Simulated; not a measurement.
AlN (zinc blende, not the stable wurtzite phase; I-4m2 under the stress), the program with PBE with spin-orbit coupling, rigid bands: Condition of this run: uniaxial stress along [001] of 13.5 GPa (compression positive) (the target of the relaxation). band gap 2.74 eV, N_c = 7.08e18 cm⁻³ and N_v = 2.33e19 cm⁻³ at 300 K, conductivity masses along z (a = (0.00, 2.34, 1.83) Å; b = (2.34, 0.00, 1.83) Å; c = (2.34, 2.34, 0.00) Å) of 0.312 mₑ (electrons) and 0.398 mₑ (holes). Take k_BT = 0.02585 eV.

**Question.** A film of it is 3 nm thick, with its normal along the direction named. Estimate the confinement energies in an infinite well.

**Answer.** ħ²π²/(2m t²) = 0.376 eV·nm²/(m/mₑ × t²) gives 134 meV for electrons and 105 meV for holes, so the gap would widen to about 2.98 eV. Finite barriers and nonparabolic bands lower this, and with several valleys or bands the heaviest mass along the normal sets the lowest level, not this average.

**Question.** Find the intrinsic carrier density and the intrinsic Fermi level.

**Answer.** n_i = √(N_c N_v) exp(−E_g/2k_BT) = 1.28e19 × exp(−52.99) = 1.2e-4 cm⁻³. The level lies (k_BT/2) ln(N_v/N_c) = 15 meV from mid-gap (positive towards the conduction band). Each 0.1 eV added to the gap lowers n_i by a factor of 6.9.

**Question.** What thermal injection velocity √(2k_BT/πm) limits a ballistic channel along the direction named?

**Answer.** 9.63e6 cm/s for electrons and 8.53e6 cm/s for holes, a ratio of √(m_h/m_e) = 1.13, for dilute carriers.

Rigid, parabolic bands with the computed gap; masses take one relaxation time for all states. Geometry: cell and atoms relaxed with PBEsol.
